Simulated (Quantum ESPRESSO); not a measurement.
Output of a Quantum ESPRESSO run (abridged):

```
     Message from routine setup:
     using ibrav=0 with symmetry is DISCOURAGED, use correct ibrav instead
     G-vector sticks info
     --------------------
     sticks:   dense  smooth     PW     G-vecs:    dense   smooth      PW
     Sum        1201     965    277                31439    22335    3407

     bravais-lattice index     =            0
     lattice parameter (alat)  =       8.6891  a.u.
     unit-cell volume          =     656.0354 (a.u.)^3
     number of atoms/cell      =            5
     number of atomic types    =            3
     number of electrons       =        22.00
     number of Kohn-Sham states=           15
     kinetic-energy cutoff     =      40.0000  Ry
     charge density cutoff     =     200.0000  Ry
     scf convergence threshold =      1.0E-10
     mixing beta               =       0.7000
     number of iterations used =            8  plain     mixing
     Exchange-correlation=  SLA  PZ   NOGX NOGC
                           (   1   1   0   0   0   0   0)

     crystal axes: (cart. coord. in units of alat)
               a(1) = (   1.000000   0.000000   0.000000 )
               a(2) = (   0.000000   1.000000   0.000000 )
               a(3) = (   0.000000   0.000000   1.000000 )

     reciprocal axes: (cart. coord. in units 2 pi/alat)
               b(1) = (  1.000000  0.000000  0.000000 )
               b(2) = (  0.000000  1.000000  0.000000 )
               b(3) = (  0.000000  0.000000  1.000000 )

     ./cs_lda_v1.uspp.F.UPF
     Pseudo is Ultrasoft + core correction, Zval =  9.0
     Using radial grid of  905 points,  6 beta functions with:
     Q(r) pseudized with  6 coefficients,  rinner =    1.500   1.500   1.500
                                                       1.500   1.500

     ./ca_lda_v1.uspp.F.UPF
     Pseudo is Ultrasoft + core correction, Zval = 10.0
     Using radial grid of  845 points,  6 beta functions with:
     Q(r) pseudized with  8 coefficients,  rinner =    1.500   1.500   1.500
                                                       1.500   1.500

     ./h_lda_v1.4.uspp.F.UPF
     Pseudo is Ultrasoft, Zval =  1.0
     Using radial grid of  615 points,  2 beta functions with:
     Q(r) pseudized with  8 coefficients,  rinner =    0.700

     atomic species   valence    mass     pseudopotential
     Cs                9.00   132.90550     Cs( 1.00)
     Ca               10.00    40.07800     Ca( 1.00)
     H                 1.00     1.00800     H ( 1.00)

     48 Sym. Ops., with inversion, found

   Cartesian axes

     site n.     atom                  positions (alat units)
         1        Cs     tau(   1) = (   0.0000000   0.0000000   0.0000000  )
         2        Ca     tau(   2) = (   0.5000000   0.5000000   0.5000000  )
         3        H      tau(   3) = (   0.5000000   0.0000000   0.5000000  )
         4        H      tau(   4) = (   0.0000000   0.5000000   0.5000000  )
         5        H      tau(   5) = (   0.5000000   0.5000000   0.0000000  )

     number of k points=     4
                       cart. coord. in units 2pi/alat
        k(    1) = (   0.0000000   0.0000000   0.0000000), wk =   0.0740741
        k(    2) = (   0.0000000   0.0000000   0.3333333), wk =   0.4444444
        k(    3) = (   0.0000000   0.3333333   0.3333333), wk =   0.8888889
        k(    4) = (   0.3333333   0.3333333   0.3333333), wk =   0.5925926

     Dense  grid:    31439 G-vectors     FFT dimensions: (  40,  40,  40)

     Smooth grid:    22335 G-vectors     FFT dimensions: (  36,  36,  36)

     Initial potential from superposition of free atoms

     starting charge      21.9634, renormalised to      22.0000

     Self-consistent Calculation

     iteration #  1     ecut=    40.00 Ry     beta= 0.70
     Davidson diagonalization with overlap
     ethr =  1.00E-02,  avg # of iterations =  2.0

     total energy              =    -141.48544156 Ry
     estimated scf accuracy    <       0.30045761 Ry

     iteration #  2     ecut=    40.00 Ry     beta= 0.70
     Davidson diagonalization with overlap
     ethr =  1.37E-03,  avg # of iterations =  2.2

     total energy              =    -141.54673724 Ry
     estimated scf accuracy    <       0.00731505 Ry

     iteration #  3     ecut=    40.00 Ry     beta= 0.70
     Davidson diagonalization with overlap
     ethr =  3.33E-05,  avg # of iterations =  5.5

     total energy              =    -141.54803899 Ry
     estimated scf accuracy    <       0.00035352 Ry

   [... 4 blocks of this kind left out ...]

     iteration #  8     ecut=    40.00 Ry     beta= 0.70
     Davidson diagonalization with overlap
     ethr =  1.60E-10,  avg # of iterations =  2.2

     total energy              =    -141.54815349 Ry
     estimated scf accuracy    <          1.5E-10 Ry

     iteration #  9     ecut=    40.00 Ry     beta= 0.70
     Davidson diagonalization with overlap
     ethr =  6.81E-13,  avg # of iterations =  6.0

     End of self-consistent calculation

          k = 0.0000 0.0000 0.0000 (  2801 PWs)   bands (ev):

   -35.6418 -17.2531 -16.8954 -16.8954 -16.8954  -3.9096  -3.9096  -3.9096
     0.0995   2.2398   2.2398   8.3354   8.3354   8.3354   9.2717

          k = 0.0000 0.0000 0.3333 (  2806 PWs)   bands (ev):

   -35.6411 -17.2552 -16.8944 -16.8943 -16.8943  -4.3559  -3.8829  -3.8829
     1.0836   2.3466   2.4408   8.0993   8.0993   8.5542   8.5872

   [... 2 blocks of this kind left out ...]

     highest occupied, lowest unoccupied level (ev):     2.7773    6.4742

!    total energy              =    -141.54815349 Ry
     estimated scf accuracy    <          1.6E-11 Ry

     The total energy is the sum of the following terms:
     one-electron contribution =     -42.22758387 Ry
     hartree contribution      =      25.96286195 Ry
     xc contribution           =     -43.90367329 Ry
     ewald contribution        =     -81.37975828 Ry

     convergence has been achieved in   9 iterations

     Forces acting on atoms (cartesian axes, Ry/au):

     atom    1 type  1   force =     0.00000000    0.00000000    0.00000000
   [... zero for the other atoms too ...]

     Total force =     0.000000     Total SCF correction =     0.000000

          total   stress  (Ry/bohr**3)                   (kbar)     P=      -21.68
  -0.00014737   0.00000000   0.00000000          -21.68        0.00        0.00
   0.00000000  -0.00014737   0.00000000            0.00      -21.68        0.00
   0.00000000   0.00000000  -0.00014737            0.00        0.00      -21.68

   JOB DONE.
```

Task: What input produced this log?

Result: Other spellings and defaults could give the same log, and not every line can be read from it. The input that was run (DFT, LDA (PZ), plane waves, GBRV 1.5 ultrasoft (LDA) pseudopotentials):

```fortran
&CONTROL
  calculation = 'scf'
  prefix = 'scf'
  outdir = './work'
  pseudo_dir = './'
  tprnfor = .true.
  tstress = .true.
/
&SYSTEM
  ibrav = 0
  nat = 5
  ntyp = 3
  ecutwfc = 40
  ecutrho = 200
  occupations = 'fixed'
  nbnd = 15
/
&ELECTRONS
  conv_thr = 1e-10
  mixing_beta = 0.7
/
ATOMIC_SPECIES
Cs   132.9055  cs_lda_v1.uspp.F.UPF
Ca    40.0780  ca_lda_v1.uspp.F.UPF
H      1.0080  h_lda_v1.4.uspp.F.UPF
CELL_PARAMETERS {bohr}
   8.68911946     0.00000000     0.00000000
   0.00000000     8.68911946     0.00000000
   0.00000000     0.00000000     8.68911946
ATOMIC_POSITIONS {crystal}
Cs    0.00000000    0.00000000    0.00000000
Ca    0.50000000    0.50000000    0.50000000
H     0.50000000    0.00000000    0.50000000
H     0.00000000    0.50000000    0.50000000
H     0.50000000    0.50000000    0.00000000
K_POINTS {automatic}
3 3 3  0 0 0
```

The starting cell comes from a database of computed structures (which also holds hypothetical and non-ambient phases and stackings), without a prior relaxation at this level. Its lattice was rescaled by up to half a per cent.
